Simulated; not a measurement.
```
CELL_PARAMETERS angstrom
     -5.97686     5.98054     5.97721
      5.98422    -5.98440     5.98844
      5.97706     5.98460    -5.98107
ATOMIC_POSITIONS crystal
  Ga 0.99542 0.24750 0.74764
  Ga 0.99067 0.48743 0.48718
  Ga 0.01275 0.75043 0.26349
  Ga 0.25133 0.01270 0.75358
  Ga 0.00308 0.99970 0.98582
  Ga 0.23440 0.23632 0.49688
  Ga 0.23547 0.49891 0.23816
  Ga 0.49858 0.74805 0.75007
  Ga 0.25264 0.73650 0.99991
  Ga 0.50174 0.01564 0.51581
  Ga 0.51089 0.26268 0.24783
  Ga 0.74996 0.48549 0.73597
  Ga 0.48840 0.48982 0.00228
  Ga 0.76405 0.75054 0.51379
  Ga 0.76402 0.01149 0.26477
  Ga 0.74913 0.26568 0.99809
  As 0.24167 0.48967 0.99455
  Sb 0.24320 0.74851 0.74558
  As 0.24984 0.00223 0.50641
  As 0.50010 0.25312 0.99851
  Sb 0.25007 0.25180 0.24865
  Sb 0.49647 0.49073 0.74784
  Sb 0.49998 0.75199 0.49769
  Sb 0.75428 0.00932 0.00215
  Sb 0.50291 0.00523 0.25508
  As 0.75272 0.25213 0.75155
  As 0.75402 0.49767 0.49737
  Sb 0.00014 0.74495 0.99830
  Sb 0.75304 0.74823 0.25485
  As 0.00327 0.00487 0.74723
  As 0.99989 0.25196 0.50533
  As 0.99586 0.49869 0.24764
```

The mixing enthalpy is taken against the end members in the zinc blende type, relaxed in the same cell and mesh.

All values below come from PBE (plane waves to 420 eV, PAW). Spin–orbit coupling is left out; with elements this heavy it can move edges by tenths of an eV. Its k-point mesh 3×3×3, Fermi–Dirac width 0.01 eV.

Task: Give the composition and order of this alloy cell, and its volume, bond lengths, mixing enthalpy and gap.

Result: A 32-atom cell of Ga(As,Sb) started in the zinc blende structure, site fractions As 0.500, Sb 0.500, short-range order -0.04 in the first shell of the mixed sites (0 is random, a negative value favours unlike neighbours), space group P1 at the end.
The volume per atom is 26.76 Å³ and the As–Ga bonds is 2.520 Å on average, from 2.477 to 2.543 (32). The Ga–Sb bonds is 2.665 Å on average, from 2.631 to 2.690 (32) and the mixing enthalpy per site of the mixed sublattice is 41 meV. The departure of the mean lattice parameter from Vegard's line is under 0.15 %, inside the noise of the relaxations and the PBE gap over the mesh and listed points off it comes out as 0.06 eV. This is not the alloy's true band gap: PBE puts the s-like conduction level at Γ below the valence top, so the 0.06 eV is only a splitting of p-like valence levels by the disorder. The real alloy is a semiconductor with a much wider gap.
